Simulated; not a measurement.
SiO2 under load (space group P4_2/mnm), PBEsol, rigid bands. Condition of this run: uniaxial stress zz = 3 GPa (compression positive) (the target of the relaxation). Band gap 5.42 eV, N_c = 7.41e18 cm⁻³ and N_v = 3.51e19 cm⁻³ at 300 K, conductivity masses along y (a = (4.20, 0.00, 0.00) Å; b = (0.00, 4.20, 0.00) Å; c = (0.00, 0.00, 2.67) Å) of 0.491 mₑ (electrons) and 1.11 mₑ (holes). Take k_BT = 0.02585 eV.

**Question.** A film of it is 2 nm thick, with its normal along the direction named. Estimate the confinement energies in an infinite well.

**Answer.** ħ²π²/(2m t²) = 0.376 eV·nm²/(m/mₑ × t²) gives 191 meV for electrons and 84.7 meV for holes, so the gap would widen to about 5.70 eV. Finite barriers and nonparabolic bands lower this, and with several valleys or bands the heaviest mass along the normal sets the lowest level, not this average.

**Question.** Find the intrinsic carrier density and the intrinsic Fermi level.

**Answer.** n_i = √(N_c N_v) exp(−E_g/2k_BT) = 1.61e19 × exp(−104.83) = 4.8e-27 cm⁻³. The level lies (k_BT/2) ln(N_v/N_c) = 20 meV from mid-gap (positive towards the conduction band). Each 0.1 eV added to the gap lowers n_i by a factor of 6.9.

**Question.** What thermal injection velocity √(2k_BT/πm) limits a ballistic channel along the direction named?

**Answer.** 7.68e6 cm/s for electrons and 5.11e6 cm/s for holes, a ratio of √(m_h/m_e) = 1.50, for dilute carriers.

Rigid bands with the computed gap; masses take one relaxation time for all states. Spin-orbit coupling is left out; where it splits the top of the valence band, N_v and the p-type Seebeck coefficient come out somewhat high without it.
